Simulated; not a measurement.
# How the band gap of Li2O2 (P6₃/mmc, No. 194) moves with the method

No measured value is used here.

```
level (code)                   value (eV)  cell (Å³/atom)
-----------------------------  ----------  --------------
LDA                          ___            8.18
PBEsol                      2.24            8.18
r²SCAN                      2.94            8.18
r²SCAN-D4                   2.84            7.89
r²SCAN+rVV10                2.81            7.87
B3LYP (VWN-RPA form)         ___            8.18
HSE06                       4.52            8.18
PBE0                        5.29            8.18
r²SCAN0                      ___            8.18
r²SCANh                     4.03            8.18
```

Question: Complete the blanks.

Answer: 
- LDA, value (eV): 2.18
- B3LYP (VWN-RPA form), value (eV): 4.81
- r²SCAN0, value (eV): 5.68

Computed values are for a static lattice.  r²SCAN-D4, r²SCAN+rVV10: the gap is read on the k mesh or supercell of the run alone and can be too large. r²SCAN-D4, r²SCAN+rVV10: the relaxation could not lower the start's symmetry, so the cell can be a saddle point above a distorted one. Values are at a fixed cell, not relaxed at this level and not confirmed as the measured one; r²SCAN-D4 at the level's own relaxed cell; r²SCAN+rVV10 at the level's own relaxed cell. Cutoffs and k meshes differ between the levels. The program's density-functional and Hartree–Fock values are scalar-relativistic unless marked +SOC, with PAW data made under PBE.
